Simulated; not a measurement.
ZrGe2 (C49 type, Cmcm, No. 63, 6 atoms in the cell): properties by level of theory

```csv
level (code),volume per atom (Å³/atom),enthalpy of formation (eV/atom)
PBE,(withheld),(withheld)
PBEsol,17.76,-0.702
PBE-D3(BJ),17.80,-0.701
```

Question: Complete the blanks.

Answer: 
- PBE, volume per atom (Å³/atom): 18.48
- PBE, enthalpy of formation (eV/atom): -0.609

Caveats: the relaxation could not lower the start's symmetry, so the cell can be a saddle point above a distorted one (PBE, PBE-D3(BJ)). The program's density-functional and Hartree–Fock values are scalar-relativistic unless marked +SOC, with PAW data made under PBE.

Static lattice: no zero-point or thermal effects.

The start was made by putting Zr and Ge into the C49 prototype; it relaxes to the same structure as the Materials Project's entry mp-2430.
